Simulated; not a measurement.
Worked example: self-consistent single point of MgH2 (P1, 6 atoms in the cell) in the unnamed code.

Computed with PBE0, default PAW files made with PBE (plane waves; the unnamed code).

```
MgH2
1.0
    4.47669     0.00000     0.00000
    0.00000     4.47669     0.00000
    0.00000     0.00000     2.99254
Mg H
2 4
Direct
  0.50411   0.48857   0.47745
  0.01174   0.01331   0.00468
  0.68590   0.68240   0.99716
  0.29545   0.31195   0.01385
  0.80524   0.20249   0.49458
  0.19756   0.80128   0.51228
```

Reference input (self-consistent single point, DFT, PBE0, plane waves, default PAW files made with PBE): basis.ecutwfc = 420 eV; kpoints.mp_grid.grid = 4 4 6; hamiltonian.xc = pbe0; hamiltonian.pseudopotentials = {kind: paw} (the program's default PAW files); scf.occupations.method = fixed. This run's input differs from it in these lines:

Unnamed-code input:
```diff
@@ -14,3 +14,3 @@
 basis:
-  ecutwfc: 420.0 eV
+  ecutwfc: 295.0 eV
 kpoints:
```

The program printed (abridged):

```
   [... inner SCF lines left out ...]
SCF 1 stopped early in 2 iterations: F = -3911.948919 eV  dr2 = 2.10e-4
Functional: x = 0.75 pbe(κ = 0.804, μ = 0.2195149727645171) + 0.25 exact, c = pbe(β = 0.06672455060314922)
Exchange kernel: α = 0.2500, full range, Wigner–Seitz truncation, v(0) = 11009.2911 eV·Å³, q-mesh 4×4×6, nearest image of the exchange supercell L = 17.91 Å, …
SCF 2 stopped early in 7 iterations: F = -3913.209763 eV  dr2 = 6.79e-7
hybrid outer 1: dexx = +5.373e-3 eV, tail = 5.05e-5 eV
Exchange kernel: α = 0.2500, full range, Wigner–Seitz truncation, v(0) = 11009.2911 eV·Å³, q-mesh 4×4×6, nearest image of the exchange supercell L = 17.91 Å, …
SCF 3 converged in 4 iterations: F = -3913.209795 eV  dr2 = 5.59e-10
hybrid outer 2: dexx = +4.780e-7 eV, tail = 3.34e-8 eV, Δε = 3.39e-3 eV (about 1.65e-4 eV left of the loop's levels), ΔF = 3.71e-3 eV/Å (tail 8.35e-4)
hybrid SCF converged: 2 outer / 11 inner (+2 warm-up), last move |dexx| = 4.78e-7 eV, tail = 3.34e-8 eV
Stability not checked (fock_operator)
Free energy (F): -3913.209796 eV
Frozen-core exchange: fock
Internal energy: -3913.209796 eV  (E = F + TS)
E sigma→0 (E₀):  -3913.209796 eV
Fermi energy:    0.831152 eV
--- Forces (eV/Å), atoms counted from 1 ---
  atom   1  Mg    -0.12503461     0.39288691     0.51108743
  atom   2  Mg    -0.33572297    -0.54469553    -0.02946407
  atom   3  H      0.31729195     0.34018210    -0.16518328
  atom   4  H      0.07413518    -0.04885101    -0.32151658
  atom   5  H      0.12942048    -0.24248953     0.09998513
  atom   6  H     -0.06011151     0.10287587    -0.09491683
--- Stress (GPa, compression-positive) ---
        1.257388       0.261315       0.023064
        0.261314       1.044959       0.194622
        0.023061       0.194625       1.027124
  P = ⅓ Tr σ = 1.1098 GPa (11.098 kbar)
  The stress holds the Pulay correction. Without it, at fixed plane waves, as pw.x and ABINIT print it: P = -1.1134 GPa
```

The run converged, with 13 iterations in all over 3 SCF loops. Against the reference run the free energy rises by 21.8 meV/atom, the pressure goes from 0.90 to 1.11 GPa, the largest force hardly changes (0.653 to 0.657 eV/Å) and the gap on the mesh hardly changes (5.650 to 5.643 eV).

The starting cell comes from a database of computed structures (which also holds hypothetical and non-ambient phases and stackings), without a prior relaxation at this level. Its atoms were displaced at random from the sites of space group no. 136. The unnamed code's pressure includes its estimate of the finite-basis (Pulay) stress. Without the estimate this run gives -1.11 GPa. The cutoff lies below the one recommended for these files.

Cost on one core of a shared machine: roughly 80 s.
